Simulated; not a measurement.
Substrate model: Si(100) 2x1 dimer surface, one row of 4 dimers, 5 layers, bottom layer H-capped and fixed, every top atom capped by H; cell 7.7 x 15.3 Å; one H replaced by OH; about 5 Å thick over the host's atoms, 24 atoms held; the lower dihydride is canted and the layers over it are shifted sideways by a few tenths of an Å, alike in all states. Computed with PBE-D3(BJ) (plane waves to 420 eV, PAW). k mesh 2 x 1 x 1. The slab states were run without spin polarisation. No Hubbard U. Results hold for this slab, coverage and mesh. Each barrier is the saddle point's height over the relaxed start (climbing-image NEB, finished by a saddle search where needed); no vibrational corrections are included. A partial Hessian shows a single imaginary mode at the top, within the atoms moved. The ends were relaxed from one prepared geometry each.

Consider this step: H2O attacks the fragment of TiCl4 (twice exchanged) and HCl forms. It starts from the surface left by an earlier step (the surface fragment of TiCl4 exchanges a second ligand with a neighbouring Si-H group), after HCl has left. Bonds to break: Ti(a0)-Cl(a2), O(c0)-H(c1). Bonds to form or keep: Ti(a0)-O(c0), Cl(a2)-H(c1).

Relaxed start, atoms near the reaction:

```
atom    x (Å)   y (Å)   z (Å)
------  -----  ------  ------
Si(32)  1.582   8.305   7.707
Si(33)  1.648  12.164   7.605
Si(34)  4.033   8.309   7.499
H(61)   1.080  12.218   8.989
H(62)   4.602  12.127   9.019
O(63)   4.435   8.320   9.163
Ti(a0)  2.800   8.284   9.967
Cl(a2)  1.905  10.177  10.796
Cl(a4)  2.185   6.306  10.730
O(c0)   4.230   8.530  11.823
H(c1)   4.088   9.414  12.204
H(c2)   5.113   8.555  11.411
```

Problem. What does the calculation give for this step?

Solution. Barrier 0.71 eV forward and 0.28 eV back, reaction energy +0.42 eV.

Problem. How long are the bonds that change, at the top of the path?

Solution. 
```
pair           start (Å)  top (Å)  end (Å)
-------------  ---------  -------  -------
Ti(a0)-Cl(a2)       2.25     2.85     4.03
Ti(a0)-O(c0)        2.36     1.93     1.83
Cl(a2)-H(c1)        2.71     1.47     1.31
O(c0)-H(c1)         0.97     1.32     1.86
```
